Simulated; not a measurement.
## Al2O3: Cr on a Al site, symmetric start

Consider a 20-atom supercell of Al2O3 in the corundum structure (space group R-3c, No. 167; a = 4.773 Å, c = 13.013 Å (hexagonal axes)) at its relaxed geometry.

Now apply this change: a neutral Cr on a Al site, symmetric start, atoms relaxed at fixed cell.

Computed with PBEsol, scalar-relativistic without spin-orbit coupling, earlier PAW set. Γ-centred 5×4×5 mesh, Fermi–Dirac width 0.01 eV.

The pressure goes from zero to 3.8 GPa and the gap of the supercell decreases by 3.60 eV, from 6.04 eV to 2.44 eV. The energy gained by relaxation comes out as 0.21 eV and the largest displacement of a host atom from its site in the perfect cell is 0.06 Å. The mean distance from the defect site to its nearest host atoms rises by 0.074 Å (1.86 Å → 1.94 Å).

Final structure:

```yaml
crystal:
  lattice:
    - [4.77316, 0.00000, 0.00000]
    - [0.00000, 5.51158, 4.33779]
    - [0.00000, -2.75579, 4.33779]
  atoms:
    - { symbol: Cr, position: [0.99987, 0.34954, 0.69839] }
    - { symbol: Al, position: [0.49984, 0.85225, 0.20546] }
    - { symbol: Al, position: [0.99884, 0.14573, 0.29569] }
    - { symbol: Al, position: [0.50107, 0.65046, 0.79681] }
    - { symbol: Al, position: [0.00031, 0.64978, 0.29575] }
    - { symbol: Al, position: [0.49968, 0.14787, 0.79962] }
    - { symbol: Al, position: [0.00188, 0.85109, 0.70491] }
    - { symbol: Al, position: [0.49804, 0.35306, 0.20299] }
    - { symbol: O, position: [0.80578, 0.75020, 0.99991] }
    - { symbol: O, position: [0.31172, 0.24657, 0.49940] }
    - { symbol: O, position: [0.84691, 0.40445, 0.33925] }
    - { symbol: O, position: [0.34726, 0.90386, 0.84858] }
    - { symbol: O, position: [0.34600, 0.59815, 0.15402] }
    - { symbol: O, position: [0.84268, 0.09305, 0.65123] }
    - { symbol: O, position: [0.19860, 0.24533, 0.00878] }
    - { symbol: O, position: [0.69516, 0.75001, 0.49995] }
    - { symbol: O, position: [0.15734, 0.60477, 0.64996] }
    - { symbol: O, position: [0.65507, 0.09623, 0.15268] }
    - { symbol: O, position: [0.64060, 0.40398, 0.84975] }
    - { symbol: O, position: [0.15335, 0.90362, 0.34688] }
```

In so small a cell the defect repeats every few ångströms: this is an ordered compound, not a dilute defect. The Cr started exactly on the Al site; with it the cell has no symmetry left (P1), so none held the atoms in place during relaxation. No Hubbard U is applied and the magnetic state is the run's own (Al7CrO12 magnetic); other magnetic orders, which need larger cells, were not tried and can change the gap. Where the two band edges lie in opposite spin channels, the gap is a spin-flip gap. The defect cell is spin-polarised and ends with 3.0 μB.
